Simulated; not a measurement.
The parent structure is Ge in the diamond structure (space group Fd-3m, No. 227; a = 5.700 Å).

Perturbation: a hydrostatic pressure of 3 GPa.

Levels (PAW): PBE-D3(BJ) (420 eV, without spin-orbit coupling); HSE06+SOC (420 eV, spin-orbit coupling included).

The geometry is relaxed with PBE-D3(BJ).

- PBE-D3(BJ) lowest conduction level above the VBM at special points = Γ 0.22 eV; L 0.24 eV; X 0.72 eV
- PBE-D3(BJ) valence-band top at Γ = 0.00, 0.00, 0.00 eV

**Question.** What does HSE06+SOC give at this geometry for the lowest conduction level above the VBM at special points and valence-band top at Γ?

**Answer.** The lowest conduction level above the VBM at special points goes from Γ 0.22 eV; L 0.24 eV; X 0.72 eV to Γ 0.98 eV; L 0.78 eV; X 1.13 eV; the valence-band top at Γ (three highest Kramers pairs, from the VBM) goes from 0.00, 0.00, 0.00 eV to 0.00, 0.00, -0.32 eV. The threefold valence maximum splits by Δso ≈ 0.32 eV.

Single-point levels were not relaxed again; they use the geometry named. Differences between runs with and without spin-orbit coupling are approximate. Each relaxation kept the symmetry of its starting cell; stability was not tested. The base started in C2/m and relaxed to Fd-3m at this level.
